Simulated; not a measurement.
Amorphous Sn$_{30}$O$_{60}$, 90 atoms at 6.03 g/cm³, one PBE-relaxed geometry, zone centre. Methods: PBE, scalar-relativistic without spin-orbit coupling; r2SCAN, scalar-relativistic without spin-orbit coupling; HSE06, scalar-relativistic without spin-orbit coupling. Plane waves to 420 eV (r2SCAN 500 eV); exact exchange is cut at the cell's faces. At PBE the levels at the filled edge of the gap are localised (band-tail or defect states), and the nearest spread-out levels lie 1.0 eV apart at the zone centre. All rungs ran without spin polarisation.

Preparation: random packing, a CHGNet melt and quench, and a DFT relaxation. O atoms were pushed apart under 1.9 Å during the dynamics, to hinder bonds among them. The hot cell started wider than the set density and was brought back towards it in steps. It is the lowest in DFT energy of 4 quenches. It is a model cell: composition and starting density were chosen by hand, and all elements were melted together. No dispersion term was used. A short ab initio anneal came between quench and relaxation. Its density started from a set value of 6.00 and ended at 6.03 g/cm³. The quench (nominally 84 K/ps over its main leg) was far faster than any real one, so the model tends to hold more defects than a real film. A cell of this size samples the disorder only roughly. Volume and shape were free in the relaxation.

The relaxation ran on the zone centre alone. At PBE the level gap is 0.37 eV on a 2×2×2 Γ-centred mesh, and the spacing at the zone centre alone 0.39 eV.

Problem. What zone-centre spacing does r2SCAN give, roughly?

Solution. 0.81 eV (+0.42 eV against PBE).

Problem. What zone-centre spacing does HSE06 give, roughly?

Solution. 1.80 eV (+1.42 eV against PBE).

The highest filled and the lowest empty state spread over these numbers of atoms (participation numbers): PBE: 3.2 and 76.0; r2SCAN: 3.1 and 78.8; HSE06: 3.2 and 80.0.
